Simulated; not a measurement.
**Au under a change: tensor shear ε_xy = +2.00 %**

Start from Au in the fcc (Cu type) structure (space group Fm-3m, No. 225; a = 4.158 Å; relaxed with 0.1 eV smearing). Axes: x, y, z lie along the cube axes.

Now apply this change: a pure shear with ε_xy = ε_yx = 0.0200; the atoms relax in the strained cell.

The values are results of PBE (plane waves to 420 eV, PAW, no spin-orbit coupling), not measurements. k-mesh 27×27×27 (Γ-centred); smearing 0.1 eV (Fermi–Dirac).

| quantity | base | changed | shift |
|---|---|---|---|
| volume per atom | 17.97 Å³ | 17.96 Å³ | -0.01 Å³ |
| space group | Fm-3m (No. 225) | Immm (No. 71) | – |
| shortest interatomic distance | 2.940 Å | 2.881 Å | -0.059 Å |
| energy relative to the base (free energy F) | 0 meV/atom | +2.1 meV/atom | +2.1 meV/atom |
| band gap | zero | zero | – |
| stress (xx, yy, zz, yz, xz, xy; compression positive) | – | (0.4, 0.4, 0.0, 0.0, 0.0, -1.1) GPa | – |

Whether these cells are dynamically stable was not tested.

The program is a code for electronic structure.
